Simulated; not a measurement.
# Effect of biaxial strain −0.42 %, plane normal [111], relaxed out of plane on PbTe

Base system: PbTe in the rock salt structure (space group Fm-3m, No. 225; a = 6.3796 Å). Axes: x, y, z lie along the cube axes.

It is then changed as follows: compressive biaxial strain of 0.42 % in the plane normal to [111], as in epitaxy on a mismatched substrate; the out-of-plane cell vector and the atoms relax.

All numbers come from LDA (PAW; 420 eV plane waves; no spin-orbit coupling). k-mesh 9×9×9 (Γ-centred); smearing 0.05 eV (Fermi–Dirac).

```tsv
quantity	base	changed	shift
volume per atom	32.46 Å³	32.33 Å³	-0.124 Å³
space group	Fm-3m (No. 225)	R-3m (No. 166)	–
shortest interatomic distance	3.190 Å	3.186 Å	-0.004 Å
energy relative to the base (free energy F)	0 meV/atom	+0.2 meV/atom	+0.2 meV/atom
pressure (mean of the normal stresses, compression positive)	0.00 GPa	0.19 GPa	+0.19 GPa
band gap	0.57 eV	0.50 eV	-0.07 eV
gap character	–	indirect, T → L	–
smallest direct gap	0.57 eV	0.56 eV	-0.01 eV
hole mass	0.33 mₑ along k, 0.065 mₑ across (at L)	0.31 mₑ along k, 0.063 mₑ across (at T)	–
valley order (the lowest conduction-band minima on the path, energy above the VBM, named in the base's zone)	L along ⟨111⟩ 0.57 eV; a point along ⟨110⟩, about 0.6 Å⁻¹ from Γ 1.18 eV; a point along ⟨100⟩, about 0.4 Å⁻¹ from Γ 1.70 eV	L along [1-1-1] 0.50 eV; L along [111] 0.56 eV; a point along [1-10], about 0.6 Å⁻¹ from Γ 1.11 eV; a point along [010], about 0.4 Å⁻¹ from Γ 1.66 eV	–
out-of-plane strain	–	+0.46 %	–
mean in-plane stress (compression positive)	–	+0.3 GPa	–
```

Final structure (turned so that z lies along the plane normal):

```
PbTe
1.0
    4.49211     0.00000     0.00000
    2.24605     3.89028     0.00000
    2.24605    -1.29676     3.70019
Te Pb
1 1
Direct
  0.00000   0.50000   0.50000
  0.00000   0.00000   0.00000
```

With Pb and Te present, leaving out spin-orbit coupling can change the band edges. Masses are band curvatures over ±0.01 Å⁻¹ around the edge. Along k means along the line from Γ to the band edge. Stability against distortions was not tested. k-point labels follow each cell's own Brillouin zone.
